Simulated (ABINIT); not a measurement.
**Worked example: self-consistent single point of Rb2SbAuBr6 (Fm-3m, 10 atoms in the cell) in ABINIT**

Method of the run: PBEsol, norm-conserving pseudopotentials (PseudoDojo nc-sr-04 PBEsol standard) (plane waves; ABINIT 10.0.3).

The input file:

```
# Rb2SbAuBr6, PseudoDojo nc-sr-04 PBEsol standard
pp_dirpath "./"
pseudos "Rb.upf, Sb.upf, Au.upf, Br.upf"
acell 7.9319194063 7.9319194063 7.9319194063 Angstrom
rprim
        -0.0000000000    0.7071067812    0.7071067812
         0.7071067812    0.0000000000    0.7071067812
         0.7071067812    0.7071067812    0.0000000000
natom 10
ntypat 4
znucl 37 51 79 35
typat 1 1 2 3 4 4 4 4 4 4
xred
         0.7500000000    0.7500000000    0.7500000000
         0.2500000000    0.2500000000    0.2500000000
         0.0000000000    0.0000000000    0.0000000000
         0.5000000000    0.5000000000    0.5000000000
         0.7496000000    0.2504000000    0.2504000000
         0.2504000000    0.7496000000    0.7496000000
         0.2504000000    0.7496000000    0.2504000000
         0.7496000000    0.2504000000    0.7496000000
         0.2504000000    0.2504000000    0.7496000000
         0.7496000000    0.7496000000    0.2504000000
ecut 1088 eV
occopt 3
tsmear 0.00367493
nband 59
kptopt 1
ngkpt 4 4 4
nshiftk 1
shiftk 0.5 0.5 0.5
chksymbreak 0
nstep 60
tolvrs 1.0e-12
prtwf 0
prtden 0
enunit 1
```

Output (repeated stretches shortened):

```
 Symmetries : space group Fm -3 m (#225); Bravais cF (face-center cubic)

 -outvars: echo values of preprocessed input variables --------
            acell      1.4989155386E+01  1.4989155386E+01  1.4989155386E+01 Bohr
      chksymbreak           0
             ecut      3.99832660E+01 Hartree
           enunit           1
              ixc     -116133
         kptrlatt        4    0    0      0    4    0      0    0    4
          kptrlen      5.99566215E+01
            natom          10
            nband          59
            ngfft          90      90      90
             nkpt          10
            nstep          60
             nsym          48
           ntypat           4
           occopt           3
            rprim     -0.0000000000E+00  7.0710678120E-01  7.0710678120E-01
                       7.0710678120E-01  0.0000000000E+00  7.0710678120E-01
                       7.0710678120E-01  7.0710678120E-01  0.0000000000E+00
           shiftk      5.00000000E-01  5.00000000E-01  5.00000000E-01
          spgroup         225
           tolvrs      1.00000000E-12
           tsmear      3.67493000E-03 Hartree
            typat      1  1  2  3  4  4  4  4  4  4
             xred      7.5000000000E-01  7.5000000000E-01  7.5000000000E-01
                       2.5000000000E-01  2.5000000000E-01  2.5000000000E-01
                       0.0000000000E+00  0.0000000000E+00  0.0000000000E+00
                       5.0000000000E-01  5.0000000000E-01  5.0000000000E-01
                       7.4960000000E-01  2.5040000000E-01  2.5040000000E-01
                       2.5040000000E-01  7.4960000000E-01  7.4960000000E-01
                       2.5040000000E-01  7.4960000000E-01  2.5040000000E-01
                       7.4960000000E-01  2.5040000000E-01  7.4960000000E-01
                       2.5040000000E-01  2.5040000000E-01  7.4960000000E-01
                       7.4960000000E-01  7.4960000000E-01  2.5040000000E-01
            znucl       37.00000   51.00000   79.00000   35.00000

== DATASET  1 ==================================================================

 Real(R)+Recip(G) space primitive vectors, cartesian coordinates (Bohr,Bohr^-1):
 R(1)=  0.0000000 10.5989334 10.5989334  G(1)= -0.0471746  0.0471746  0.0471746
 R(2)= 10.5989334  0.0000000 10.5989334  G(2)=  0.0471746 -0.0471746  0.0471746
 R(3)= 10.5989334 10.5989334  0.0000000  G(3)=  0.0471746  0.0471746 -0.0471746
 Unit cell volume ucvol=  2.3813130E+03 bohr^3
 Angles (23,13,12)=  6.00000000E+01  6.00000000E+01  6.00000000E+01 degrees

 getcut: wavevector=  0.0000  0.0000  0.0000  ngfft=  90  90  90
         ecut(hartree)=     39.983   => boxcut(ratio)=   2.10967

12 -116133 2 -1 2280                          pspcod,pspxc,lmax,lloc,mmax
     nproj     2     2     2     0

12 -116133 3 -1 1426                          pspcod,pspxc,lmax,lloc,mmax
     nproj     2     2     2     2

12 -116133 3 -1 1340                          pspcod,pspxc,lmax,lloc,mmax
     nproj     2     2     2     1

12 -116133 2 -1 1098                          pspcod,pspxc,lmax,lloc,mmax
     nproj     2     2     2     0

   2.08657525E+04                                ecore*ucvol(ha*bohr**3)

_setup2: Arith. and geom. avg. npw (full set) are   28758.219   28758.217

--- !BeginCycle
solver: {iscf: 7, nstep: 60, nline: 4, wfoptalg: 0, }
tolerances: {tolvrs: 1.00E-12, }
...

     iter   Etot(hartree)      deltaE(h)  residm     vres2
 ETOT  1  -382.93643871611    -3.829E+02 6.305E-01 2.068E+04
 ETOT  2  -385.39715997838    -2.461E+00 2.131E-02 2.761E+04
 ETOT  3  -386.65616156614    -1.259E+00 2.132E-02 5.547E+03
 ETOT  4  -386.83619710088    -1.800E-01 5.745E-03 1.569E+03
 ETOT  5  -386.90515526482    -6.896E-02 2.353E-03 6.042E+01
 ETOT  6  -386.90686034872    -1.705E-03 1.109E-03 1.440E+01
   [... 6 lines left out ...]
 ETOT 13  -386.90748641107    -1.137E-11 1.406E-04 2.228E-08
 ETOT 14  -386.90748641108    -1.012E-11 1.028E-04 1.093E-09
 ETOT 15  -386.90748641106     2.444E-11 1.268E-04 4.664E-11
 ETOT 16  -386.90748641108    -2.348E-11 9.108E-05 1.177E-11
 ETOT 17  -386.90748641106     2.052E-11 1.051E-04 5.093E-13

 At SCF step   17       vres2   =  5.09E-13 < tolvrs=  1.00E-12 =>converged.

 Cartesian components of stress tensor (hartree/bohr^3)
  sigma(1 1)=  4.77891291E-05  sigma(3 2)=  0.00000000E+00
  sigma(2 2)=  4.77891291E-05  sigma(3 1)=  0.00000000E+00
  sigma(3 3)=  4.77891291E-05  sigma(2 1)=  0.00000000E+00

 ----iterations are completed or convergence reached----

 reduced coordinates (array xred) for   10 atoms
       0.750000000000      0.750000000000      0.750000000000
       0.250000000000      0.250000000000      0.250000000000
       0.000000000000      0.000000000000      0.000000000000
       0.500000000000      0.500000000000      0.500000000000
       0.749600000000      0.250400000000      0.250400000000
       0.250400000000      0.749600000000      0.749600000000
       0.250400000000      0.749600000000      0.250400000000
       0.749600000000      0.250400000000      0.749600000000
       0.250400000000      0.250400000000      0.749600000000
       0.749600000000      0.749600000000      0.250400000000
 cartesian forces (eV/Angstrom) at end:
    1      0.00000000000000    -0.00000000000000    -0.00000000000000
    2      0.00000000000000    -0.00000000000000     0.00000000000000
    3      0.00000000000000    -0.00000000000000    -0.00000000000000
    4      0.00000000000000    -0.00000000000000    -0.00000000000000
    5      0.11434749142747     0.00000000000000    -0.00000000000000
    6     -0.11434749142747    -0.00000000000000     0.00000000000000
    7      0.00000000000000     0.11434749142747    -0.00000000000000
    8      0.00000000000000    -0.11434749142747    -0.00000000000000
    9      0.00000000000000    -0.00000000000000     0.11434749142747
   10     -0.00000000000000     0.00000000000000    -0.11434749142747
 frms,max,avg= 5.1137753E-02 1.1434749E-01   0.000E+00  0.000E+00  0.000E+00 e/A
 length scales= 14.989155386028 14.989155386028 14.989155386028 bohr
              =  7.931919406300  7.931919406300  7.931919406300 angstroms
 Fermi (or HOMO) energy (eV) =   1.81853   Average Vxc (eV)=  -8.27721
 Eigenvalues (   eV  ) for nkpt=  10  k points:
 kpt#   1, nband= 59, wtk=  0.03125, kpt=  0.1250  0.1250  0.1250 (reduced coord)
-102.78451  -54.12727  -54.12727  -54.12727  -27.92393  -27.92393  -27.91758  -27.91758
 -27.91757  -25.02116  -25.02032  -13.50094  -13.00483  -12.97990  -12.97990  -12.82131
 -12.82131   -9.10507   -9.10507   -9.10290   -9.08938   -9.08938   -9.08764   -7.85218
  -3.35931   -3.21926   -3.21926   -2.50946   -2.50946   -2.12913   -2.11522   -2.11522
  -1.86146   -0.74358   -0.74358   -0.69216   -0.52762   -0.46944   -0.46944   -0.39473
  -0.39473   -0.34501    0.00517    0.00517    0.04036    0.82255    0.82255    2.99839
   3.51609    3.51609    4.49750    5.35407    5.81221    6.28811    6.28811    7.02683
   7.07592    7.07593    7.36900
 prteigrs : prtvol=0 or 1, do not print more k-points.

--- !EnergyTerms
comment             : Components of total free energy in Hartree
kinetic             :  1.36644626072396E+02
hartree             :  1.16721002053058E+02
xc                  : -9.23976860884953E+01
Ewald energy        : -2.05566628042608E+02
psp_core            :  8.76228883469974E+00
local_psp           : -3.16650362761290E+02
non_local_psp       : -3.44193040136076E+01
internal            : -3.86906063945847E+02
'-kT*entropy'       : -1.42246521436746E-03
total_energy        : -3.86907486411062E+02
total_energy_eV     : -1.05282881310391E+04
band_energy         : -4.57522770468950E+01
...

-Cartesian components of stress tensor (GPa)         [Pressure= -1.4060E+00 GPa]
- sigma(1 1)=  1.40600448E+00  sigma(3 2)=  0.00000000E+00
- sigma(2 2)=  1.40600448E+00  sigma(3 1)=  0.00000000E+00
- sigma(3 3)=  1.40600448E+00  sigma(2 1)=  0.00000000E+00

 Calculation completed.
```

The run converged in 17 iterations.

The starting cell comes from a database of computed structures (which also holds hypothetical and non-ambient phases and stackings), without a prior relaxation at this level. Its lattice was rescaled by a random factor within 2.5 % of one. The run gives no clean gap (levels at the Fermi energy touch, overlap or are partly filled at this smearing), which alone does not show that the compound is a metal.

Cost on one core of a shared machine: roughly 70 min.
